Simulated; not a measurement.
## Al2Pt, response to strain

The parent structure is Al2Pt (space group Fm-3m, No. 225; a = 5.9465 Å; relaxed with 0.1 eV smearing). Axes: x, y, z lie along the cube axes.

Strains are applied to the cell and any free atomic positions relax; under biaxial strain the out-of-plane vector relaxes too.

The values are results of DFT with PBE, PAW potentials and a 420 eV plane-wave cutoff, without spin-orbit coupling, not measurements.

Notes on the quantities. energy relative to the base: free energy F.

```csv
"biaxial strain, plane normal [111], relaxed out of plane (%)",energy relative to the base (meV/atom)
0,0.0
0.42,0.4
0.83,1.4
1.25,3.2
1.67,?
2.08,8.8
2.5,12.7
```

Fit ΔE = Aε² + Bε³ (ε in %) to the rows shown and predict the withheld row.

Least squares on the printed values gives A = 2.06 and B = -0.010 meV/atom (largest residual 0.0 meV/atom); this predicts 5.7 meV/atom, and the run gives 5.7 meV/atom, in agreement.

Stability against distortions was not tested. All final runs are without spin polarisation.
